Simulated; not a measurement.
Surface energy of faces of hexagonal (lonsdaleite) Ge in PBE and in r2SCAN, in the program (plane waves, PAW). Symmetric slabs relaxed with PBE from ideal cuts in 1x1 cells (the lowest computed cut and spin start of each face; real faces may reconstruct in larger cells); r2SCAN values are single points on them, with the bulk at the same level. No spin-orbit coupling, no U.

| face | PBE (J/m²) | r2SCAN (J/m²) |
|---|---|---|
| (0001) | 1.07 | 1.27 |
| (10-10) | 0.90 | 1.03 |
| (10-11) (2 Ge–Ge bonds formed) | 0.96 | ? |
| (10-12) | 1.09 | 1.35 |
| (11-20) | 1.02 | 1.19 |

Problem. Fit a straight line y = a·x + b by least squares to the 4 complete rows (x: PBE (J/m²); y: r2SCAN (J/m²)).

Solution. the means are x̄ = 1.0200 and ȳ = 1.2100; Σ(x − x̄)² = 0.021800 and Σ(x − x̄)(y − ȳ) = 0.034400, so a = 1.578 and b = ȳ − a·x̄ = -0.400. The largest residual is 0.030.

Problem. What does the line predict for the withheld row, (10-11) (2 Ge–Ge bonds formed), and what did the calculation give?

Solution. the line gives 1.12; the calculation gave 1.19, a miss of 0.07, larger than any residual of the fitted rows.

The program is a code for electronic structure.
